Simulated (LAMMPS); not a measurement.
Atomistic model of a symmetric tilt boundary about [11-2] in Ag (fcc), boundary plane (11 5 8) of one grain on (5 11 8) of the other.

All values are model results, not measurements: classical force field (static), pair style eam, the elements' _u3.eam files (universal-3 set of Foiles, Baskes and Daw); code LAMMPS.

The boundary energy (lowest found) is 0.671 J/m², the excess volume comes out as 0.39 Å and the Σ is 35. The rotation about the axis is 34.05 ° and the disorientation (full cubic symmetry) is 34.05 °. The largest excess energy of an atom is 0.29 eV and the lattice constant at 0 K is 4.090 Å. The cost comes out as roughly 80 core-seconds.

Potential: the _u3.eam files of the LAMMPS distribution; the Cu file's header cites Foiles et al, Phys Rev B, 33, 7983 (1986).
